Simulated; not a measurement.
**The (112) surface of diamond (in the relaxation 1 C–C bonds formed; 1 C–C bonds broke), 1 pair of surface atoms bonded, H on both atoms of one pair (paired C at depth 0.0 Å) alone (bottom of the slab: built like the top, H on every dangling bond, free)**

All values below come from PBE (plane waves to 420 eV, PAW).

Slab: 64 atoms, 11.5 Å thick at the start with caps and adatoms (thin: gaps and levels are the slab's own); k 5x4x1, smearing 0.025 eV, dipole-corrected; 8 atoms held, the rest relaxed; no symmetry held; no spin (no spin-polarised run to compare, though such a face may carry moments), no spin-orbit, no U. The slab shows no gap over 0.04 eV on its mesh. It is one candidate, not shown to be the stable structure of the face.

```json
{
  "work_function_of_the_top_face": "4.20 eV",
  "energy_released_by_relaxation": "4.49 eV",
  "cost": "around 80 core-minutes (rough)"
}
```
